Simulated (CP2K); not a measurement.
CP2K is run on Y2Pt (Pnma, 12 atoms in the cell), and the run fails. The aim is a self-consistent single point with DFT PBEsol, GPW, DZVP-MOLOPT-SR-GTH basis, GTH-PBE potentials (GTH_POTENTIALS).

Cell that was meant: a = 7.1451 Å, b = 4.7727 Å, c = 8.7908 Å, α = 90.00°, β = 90.00°, γ = 90.00°.

Part of the input:

```
  STRESS_TENSOR ANALYTICAL
  &DFT
    BASIS_SET_FILE_NAME BASIS_MOLOPT
    POTENTIAL_FILE_NAME PBE_GTH_POTENTIALS
    &QS
      METHOD GPW
      EPS_DEFAULT 1E-10
```

Log, with long lists cut:

```
 GLOBAL| Method name                                                        CP2K
 GLOBAL| Project name                                                       y2pt
 GLOBAL| Run type                                                   ENERGY_FORCE

 *******************************************************************************
 *   ___                                                                       *
 *  /   \                                                                      *
 * [ABORT]   The specified OLD file <PBE_GTH_POTENTIALS> cannot be opened. It  *
 *  \___/                  does not exist. *
 *  O/|
 * /| |
 * / \                                                   common/cp_files.F:406 *
 *******************************************************************************

 ===== Routine Calling Stack =====

            3 read_qs_kind
            2 create_qs_kind_set
            1 CP2K
Abort(1) on node 0 (rank 0 in comm 0): application called MPI_Abort(MPI_COMM_WORLD, 1) - process 0
```

### Question
From the messages shown, name the fault and mend the input.

### Answer
The fault is a potential or basis that cannot be found. The input names a file or set that is not where the program looks, or that does not exist under that name. To fix it, correct the name or place the file. The program stopped before any SCF iteration.

An input that runs soundly differs in these lines (not the only fix; some lines may just follow from the change or write a value another way):
```diff
-    POTENTIAL_FILE_NAME PBE_GTH_POTENTIALS
+    POTENTIAL_FILE_NAME GTH_POTENTIALS
```

With that input, the run converged in 15 iterations: free energy E − TS -21406.2026 eV; Fermi level (on the code's own zero) 10.02 eV; pressure -1.78 GPa; largest force (vector length) 0.039 eV/Å (DFT PBEsol, GPW, DZVP-MOLOPT-SR-GTH basis, GTH-PBE potentials (GTH_POTENTIALS)).

On the sound input: the starting cell comes from a database of computed structures (which also holds hypothetical and non-ambient phases and stackings), without a prior relaxation at this level. Its lattice was rescaled by a random factor within 2.5 % of one. Spin polarisation is off. Values carry the incompleteness of an atom-centred basis. The potentials were made for another functional than the one used.
